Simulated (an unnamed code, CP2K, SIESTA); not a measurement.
**Code comparison for BaC2 (C2/c, 6 atoms in the cell)**

Band-structure calculation.

```
BaC2
1.0
    3.77493    -2.35399     0.00000
    3.77493     2.35399     0.00000
   -2.83915     0.00000     7.71389
Ba C
2 4
Direct
  0.81021   0.18979   0.25000
  0.18979   0.81021   0.75000
  0.58597   0.89327   0.44553
  0.41403   0.10673   0.55447
  0.10673   0.41403   0.05447
  0.89327   0.58597   0.94553
```

Shared settings, as the unnamed code writes them: kpoints.mp_grid.grid = 5 5 3; scf.occupations.method = fermi_dirac; scf.occupations.width = 0.05 eV. Potentials and cutoffs stand in the table.

```tsv
code	model	gap along the path (eV)	smallest direct gap (eV)	cutoff
SIESTA	GGA PBEsol, numerical atomic orbitals DZP, PseudoDojo PBEsol standard norm-conserving potentials (rewritten from UPF to PSML)	3.67	3.80	grid 350 Ry
CP2K	PBEsol, GPW, DZVP-MOLOPT-SR-GTH basis, GTH-PBE potentials (GTH_POTENTIALS)	1.91	2.04	grid 500 Ry
unnamed code	PBEsol, PAW files made with PBE	2.01	2.01	default
```

The spread over the programs that give each value: gap along the path within 1.76 eV; smallest direct gap within 1.79 eV.

The paths differ: the unnamed code ran only the first stretch, from Γ through Y, F and L, while SIESTA and CP2K also ran further segments. The unnamed code's values can therefore miss band edges that lie elsewhere.

SIESTA and CP2K use small atom-centred bases, whose incompleteness enters pressures, forces and empty levels differently from a plane-wave cutoff. SIESTA's DZP set here has no d functions on barium, so it describes empty states of Ba 5d character poorly. This probably explains its much wider gap, which shouldn't be taken as the PBEsol value.

The starting cell comes from a database of computed structures (which also holds hypothetical and non-ambient phases and stackings), without a prior relaxation at this level. Its lattice was rescaled by a random factor within 2.5 % of one.

Left out of this page: Quantum ESPRESSO (not drawn, or without a comparable value).

Keys are those of the unnamed code.
